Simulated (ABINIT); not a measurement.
Worked example: self-consistent single point of FeAl (P1, 2 atoms in the cell) in ABINIT.

Computed with PBEsol, PAW (JTH v2.0 PBE PAW, files made for PBE) (plane waves; ABINIT 10.0.3).

```xyz
2
Lattice="2.9100 0.0000 0.0000 0.0000 2.9100 0.0000 0.0000 0.0000 2.9100" Properties=species:S:1:pos:R:3 pbc="T T T"
Al     1.4655     1.4481     1.4612
Fe    -0.0105     0.0069    -0.0062
```

Reference input (self-consistent single point, DFT, PBE, plane waves, PAW (JTH v2.0 PBE PAW)): pseudos = [Al.GGA_PBE-JTH.xml, Fe.GGA_PBE-JTH.xml]; ecut = 30 Ha; pawecutdg = 60 Ha; occopt = 3; tsmear = 0.00367493 Ha; ngkpt = 10 10 10; nshiftk = 1; shiftk = 0 0 0; potentials = JTH v2.0 PBE PAW; nband = 15; kptopt = 1; nstep = 100. This run's input differs from it in these lines:

```diff
@@ -17,2 +17,3 @@
 pawecutdg 60
+ixc -116133
 occopt 3
```

Log, with long lists cut:

```
 Symmetries : space group P1 (#  1); Bravais aP (primitive triclinic)

 -outvars: echo values of preprocessed input variables --------
            acell      5.4991030227E+00  5.4991030227E+00  5.4991030227E+00 Bohr
             ecut      3.00000000E+01 Hartree
              ixc     -116133
         kptrlatt       10    0    0      0   10    0      0    0   10
          kptrlen      5.49910302E+01
            natom           2
            nband          15
            ngfft          30      30      30
          ngfftdg          40      40      40
             nkpt         504
            nstep         100
             nsym           1
           ntypat           2
[... 36028 characters left out ...]
0E-01  4.00000000E-01  0.00000000E+00
                       0.00000000E+00  5.00000000E-01  0.00000000E+00
                       1.00000000E-01  5.00000000E-01  0.00000000E+00
   [... 456 lines left out ...]
         kptrlatt       10    0    0      0   10    0      0    0   10
          kptrlen      5.49910302E+01
            natom           2
            nband          15
            ngfft          30      30      30
          ngfftdg          40      40      40
             nkpt         504
            nstep         100
             nsym           1
           ntypat           2
           occopt           3
        pawecutdg      6.00000000E+01 Hartree
          spgroup           1
           tolvrs      1.00000000E-12
           tsmear      3.67493000E-03 Hartree
            typat      1  2
           useylm           1
             xred      5.0361300000E-01  4.9764600000E-01  5.0211600000E-01
                       9.9638700000E-01  2.3540000000E-03  9.9788400000E-01
            znucl       13.00000   26.00000
```

The run converged in 17 iterations. 

The starting cell has typed, rounded lattice constants, without a prior relaxation at this level. Its atoms were displaced at random from the sites of space group no. 221. Spin polarisation is off. The potentials were made for another functional than the one used. With a pressure of about -12 GPa the cell is away from its equilibrium volume at this level.

These are the values that this program gave, and no reference: the one-centre exchange-correlation terms come from a truncated expansion.

Cost on one core of a shared machine: roughly 5 min.
